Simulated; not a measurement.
An input for (Ga,In)2O3 alloy cell GaIn3O6 (corundum start):

Input:
```yaml
crystal:
  lattice:
    - [2.722729876, -4.715906308, 0.000000063]
    - [2.723399514, 1.572355354, 4.816346841]
    - [-5.452162345, -3.147807255, 4.820386647]
  atoms:
    - { symbol: In, position: [-0.002260203, 0.280847221, 0.145823431] }
    - { symbol: In, position: [0.503654846, 0.788069953, 0.637679375] }
    - { symbol: In, position: [0.002321018, 0.715491691, 0.865612343] }
    - { symbol: Ga, position: [0.499089399, 0.21243675, 0.347427748] }
    - { symbol: In, position: [-0.002259861, 0.7191524, 0.354176555] }
    - { symbol: In, position: [0.503654848, 0.211930165, 0.862320455] }
    - { symbol: In, position: [0.002320743, 0.284508135, 0.634387712] }
    - { symbol: Ga, position: [0.499089643, 0.787563416, 0.152572253] }
    - { symbol: O, position: [0.825657431, 0.345238173, 0.39481129] }
    - { symbol: O, position: [0.36409377, 0.841315811, 0.918997082] }
    - { symbol: O, position: [0.144935602, 0.654626827, 0.60223058] }
    - { symbol: O, position: [0.640420478, 0.139046609, 0.113083971] }
    - { symbol: O, position: [0.799645506, -0.000000174, 0.750000042] }
    - { symbol: O, position: [0.317174869, 0.500000277, 0.250000145] }
    - { symbol: O, position: [0.22263003, 0.000000041, 0.249999975] }
    - { symbol: O, position: [0.704724422, 0.500000213, 0.750000064] }
    - { symbol: O, position: [0.364093672, 0.158684267, 0.581002907] }
    - { symbol: O, position: [0.825657473, 0.654761702, 0.10518871] }
    - { symbol: O, position: [0.640420753, 0.860953434, 0.386915917] }
    - { symbol: O, position: [0.144935572, 0.345373097, 0.89776946] }
basis:
  ecutwfc: 420
  ecutrho_ratio: 4
  xc_grid: 2
kpoints:
  mp_grid: { grid: [5, 4, 3] }
  band_path: { path: [VBM, CBM], npoints: 4 }
hamiltonian:
  xc: pbe
  dispersion: none
  pseudopotentials: { kind: paw }
scf:
  n_extra_bands: 15
  occupations: { method: fermi_dirac, width: 0.01 }
output:
  forces: true
  stress: true
  eigenstates:
    kpoints:
      - [0.0, 0.0, 0.0]
      - [0.0, -0.5, -0.5]
      - [-0.5, 0.0, -0.5]
      - [-0.5, -0.5, 0.0]
    e_range: [-4.0, 6.0]
    localisation: true
relax:
  f_tol: 0.03
  max_steps: 90
  cell: { stress_tol: 0.15 }
```

Level of theory: PBE (plane waves to 420 eV, PAW). No spin–orbit coupling. Its k-point mesh 5×4×3, Fermi–Dirac width 0.01 eV.

Task: What does the end of the output print (band table and long remarks left out, numbers rounded to eight decimals)?

Result: 
```
SCF converged after 5 iterations
Free energy (F): -47964.018244 eV
Harris-Foulkes:  -47964.018244 eV  (|F-HF|=5.41e-9)
Internal energy: -47964.018244 eV  (E = F + TS)
E sigma→0 (E₀):  -47964.018244 eV
Fermi energy:    8.993746 eV
--- Per-component energies (eV) ---
  E_band       = -46.566381
  E_kinetic    = 3797.979316
  E_local      = -13534.215216  (includes V_loc(G=0)·N_el)
  E_nonlocal   = 3670.720928
  E_hartree    = 5501.340678
  E_xc         = -2299.459030
  E_vxc        = -1824.441227  (∫ρ·V_xc dr)
  E_paw        = -30859.806515  (= ΣΔE_a)
  E_vpaw       = -3159.319878  (= ΣTr[D̂ρ^β])
  E_aug_tail   = 0.028651  (compensation charges beyond the density's cutoff)
  E_ewald      = -14240.607057
  E_smearing   = 0.000000  (= −TS)
  E_closure    = 0.000000  (closes the sum)
  Σ components = -47964.018244   (vs F -47964.018244, Δ=0.00e0)
--- Forces (eV/Å), atoms counted from 1 ---
  atom   1  In    -0.00142518     0.00799658    -0.01214664
  atom   2  In     0.00749154    -0.00493091    -0.00463114
  atom   3  In    -0.00290829     0.00444708    -0.00645295
  atom   4  Ga     0.00458849    -0.01025885     0.00023795
  atom   5  In    -0.00621265     0.00523253     0.01214664
  atom   6  In     0.00052453    -0.00895332     0.00463114
  atom   7  In    -0.00239714     0.00474219     0.00645295
  atom   8  Ga     0.00659018    -0.00910317    -0.00023795
  atom   9  O     -0.00644886     0.00702162    -0.00111101
  atom  10  O     -0.00165687    -0.00223624     0.00288554
  atom  11  O      0.00141155     0.00283183    -0.00457681
  atom  12  O      0.00625491    -0.00032716     0.00293428
  atom  13  O      0.00241061    -0.00417531     0.00000000
  atom  14  O      0.00130913    -0.00226749     0.00000000
  atom  15  O     -0.00218436     0.00378342    0.00000000
  atom  16  O     -0.00125512     0.00217394    0.00000000
  atom  17  O      0.00276507     0.00031677    -0.00288554
  atom  18  O     -0.00285647     0.00909569     0.00111101
  atom  19  O     -0.00284413    -0.00558049    -0.00293428
  atom  20  O     -0.00315821     0.00019348     0.00457681
  max |Σ_I F_I| component: 2.19e-6 eV/Å
--- Stress (GPa, compression-positive) ---
        0.021336       0.023266      -0.024335
        0.023266      -0.005529      -0.014050
       -0.024335      -0.014050       0.043161
  P = ⅓ Tr σ = 0.0197 GPa (0.197 kbar)
--- Relaxed structure (5 steps of the walk, 5 accepted, 1 SCFs on fresh bases) ---
  F+E_penalty+E_count = -47964.01824400 eV   max|allowed force component| = 1.215e-2 eV/Å   (the final SCF, on the basis selected at the relaxed cell)
  cell:  # Å, volume = 248.4836 Å³
    - [2.72260294, -4.71568665, 2.58477836e-8]
    - [2.72497793, 1.57326676, 4.81113202]
    - [-5.47749739, -3.16243454, 4.83188594]
  atoms:
    - { symbol: In, position: [8.61452228e-5, 0.28166950, 0.14690042] }
    - { symbol: In, position: [0.50208687, 0.78816756, 0.63618905] }
    - { symbol: In, position: [0.00061198, 0.71487651, 0.86499815] }
    - { symbol: Ga, position: [0.50105668, 0.21056473, 0.34809183] }
    - { symbol: In, position: [8.61452228e-5, 0.71833050, 0.35309958] }
    - { symbol: In, position: [0.50208687, 0.21183244, 0.86381095] }
    - { symbol: In, position: [0.00061198, 0.28512349, 0.63500185] }
    - { symbol: Ga, position: [0.50105668, 0.78943527, 0.15190817] }
    - { symbol: O, position: [0.82887064, 0.34481633, 0.39399928] }
    - { symbol: O, position: [0.36090242, 0.84373306, 0.91905179] }
    - { symbol: O, position: [0.14335965, 0.65359449, 0.60170969] }
    - { symbol: O, position: [0.64268868, 0.13857266, 0.11251758] }
    - { symbol: O, position: [0.79686698, 0.0, 0.75] }
    - { symbol: O, position: [0.31832816, 0.50000000, 0.25] }
    - { symbol: O, position: [0.22324518, 0.0, 0.25] }
    - { symbol: O, position: [0.70223356, 0.50000000, 0.75] }
    - { symbol: O, position: [0.36090242, 0.15626694, 0.58094821] }
    - { symbol: O, position: [0.82887064, 0.65518367, 0.10600072] }
    - { symbol: O, position: [0.64268868, 0.86142734, 0.38748242] }
    - { symbol: O, position: [0.14335965, 0.34640551, 0.89829031] }
```

Cost: about 19 core-minutes (a rough figure).
